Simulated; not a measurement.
Pt on the 1x1 (111) surface of fcc Pt, one in a 2x2 cell, energies for each (27.3 Å²). Energies are against an atom of fcc Pt, without zero-point or thermal terms; each row is named by its start.

Calculation: PBE (plane waves to 420 eV, PAW).

Problem. Which site binds most strongly?
(A) hollow Pt-Pt-Pt over Pt at depth 2.3 Å
(B) hollow Pt-Pt-Pt over Pt at depth 4.6 Å
(C) top Pt

Solution. B, hollow Pt-Pt-Pt over Pt at depth 4.6 Å. Adsorption energies: hollow Pt-Pt-Pt over Pt at depth 4.6 Å 1.26 eV; hollow Pt-Pt-Pt over Pt at depth 2.3 Å 1.43 eV; top Pt 2.74 eV.
